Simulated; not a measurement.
We consider SnTe (model structure, within 0.1 Å of P6₃/mmc, No. 194, 4 atoms in the cell), described by r²SCAN (PAW).

Run with plane-wave cutoff 560 eV, 6×6×6 k mesh, Fermi–Dirac smearing 0.01 eV, scalar-relativistic PAW data made under PBE.

Cell (relaxed with PBEsol):

```cif
data_Sn2Te2
_chemical_formula_sum 'Sn2 Te2'
_space_group_name_H-M_alt 'P63/mmc'
_space_group_IT_number 194
_space_group_name_Hall '-P 6c 2c'
_cell_length_a 5.32739
_cell_length_b 5.32739
_cell_length_c 6.34846
_cell_angle_alpha 90.000
_cell_angle_beta 90.000
_cell_angle_gamma 120.000
loop_
_atom_site_label
_atom_site_type_symbol
_atom_site_symmetry_multiplicity
_atom_site_Wyckoff_symbol
_atom_site_fract_x
_atom_site_fract_y
_atom_site_fract_z
_atom_site_occupancy
Sn1 Sn 2 c 0.33333 0.66667 0.25000 1
Te1 Te 2 d 0.66667 0.33333 0.25000 1
```

What does this level give for the band gap, smallest direct gap on the k points sampled and Γ–Γ gap?


- band gap: 0.34 eV
- smallest direct gap on the k points sampled: 0.44 eV
- Γ–Γ gap: 2.89 eV

Note: cell and atoms aren't relaxed at this level (pressure 1.3 GPa).

Spin–orbit coupling is not included; with these elements it can move the gap by several tenths of an eV or more.

Static lattice: no zero-point or thermal effects.

It cost about 60 core-seconds (a rough figure) of CPU time.

A model structure was made by putting elements into a prototype or built by hand; it is no filed structure, need not be a known phase, and can be a saddle point held by its symmetry.

The program is an electronic-structure code.
